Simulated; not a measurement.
Base system: Bi$_{2}$Se$_{3}$ in the Bi2Te3 type structure (space group R-3m, No. 166; a = 4.145 Å, c = 29.266 Å (hexagonal axes)).

The other end (x = 1) is Bi₂Te₃ (space group R-3m, No. 166): 35.00 Å³/atom, gap 0.68 eV.

Computed with r2SCAN+rVV10, without spin-orbit coupling.

Before the change:

- Shortest interatomic distance = 5.391 bohr
- Band gap = 0.60 eV

Modification: a fraction x = 0.5 of the Se sites is given to Te, ordered in a cell of 10 atoms (starting symmetry Cm) and fully relaxed.

Tabulated Pauling electronegativity and covalent radius: Se 2.55, 1.20 Å; Te 2.10, 1.38 Å.

Starting cell:

```yaml
crystal:
  lattice:
    - [-4.28211, 0.00000, 0.00000]
    - [0.00000, -7.41684, 0.00000]
    - [2.14106, 1.23614, 10.07893]
  atoms:
    - { symbol: Bi, position: [0.59908, 0.19969, 0.19815] }
    - { symbol: Bi, position: [0.09908, 0.69969, 0.19815] }
    - { symbol: Bi, position: [0.90092, 0.30031, 0.80185] }
    - { symbol: Bi, position: [0.40092, 0.80031, 0.80185] }
    - { symbol: Se, position: [0.00000, 0.00000, 0.00000] }
    - { symbol: Se, position: [0.50000, 0.50000, 0.00000] }
    - { symbol: Te, position: [0.32130, 0.10710, 0.64261] }
    - { symbol: Te, position: [0.82130, 0.60710, 0.64261] }
    - { symbol: Te, position: [0.17870, 0.39290, 0.35739] }
    - { symbol: Se, position: [0.67870, 0.89290, 0.35739] }
```

Q: What does the calculation give for the shortest interatomic distance and band gap after the change?

A: The shortest interatomic distance falls by 0.005 bohr to 5.386 bohr; the band gap drops by 0.113 eV, from 0.60 eV to 0.48 eV.

Each cell is one ordered arrangement of few atoms, which overstates ordering effects compared with a random alloy. With Bi and Te present, leaving out spin-orbit coupling can change the band edges. No phonon test of stability was made.
